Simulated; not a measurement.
# Generalised stacking-fault line: ZnS (wurtzite, the less common polytype), pyramidal II {11-22} plane, cut in the gap of 0.41 Å between SS and ZnZn layers, slip along 1/3<11-23>

These are PBE (plane waves to 420 eV, PAW) values and carry that method's errors.

One fault in a tilted periodic cell of 20 layers (16.414 Å high, held); atoms relax along the normal alone, which with the held height raises the peaks somewhat. Slip vector 7.386 Å long. k-points: Γ-centred 4×4×2 mesh; occupations: Fermi-Dirac, 0.050 eV; spin polarisation not allowed. Scalar-relativistic, no spin-orbit coupling.

```
fraction of slip | γ (mJ/m²)
    0.000 |  0
    0.056 | ### 128
    0.111 | ########## 483
    0.167 | ################### 946
    0.222 | ########################## 1304
    0.278 | ############################ 1404
    0.333 | ######################### 1281
    0.389 | ##################### 1072
    0.444 | ################## 887
    0.500 | ################ 784
    0.556 | ################ 806
    0.611 | #################### 986
    0.667 | ########################## 1292
    0.722 | ############################## 1514
    0.778 | ########################### 1385
    0.833 | ################### 956
    0.889 | ######### 478
    0.944 | ### 128
```

```
Quantity                                                                                             Value
--------------------------------------------------------------------------  ------------------------------
highest fault energy on the line                                            1510 mJ/m² at 0.72 of the slip
first maximum (unstable fault energy)                                                   1400 mJ/m² at 0.28
inner minima (faults that can rest on this line)                                         784 mJ/m² at 0.50
steepest rise (ideal shear stress of rigid slip, from neighbouring points)                          11 GPa
pressure of the held cell at the peak                                                            -0.63 GPa
```
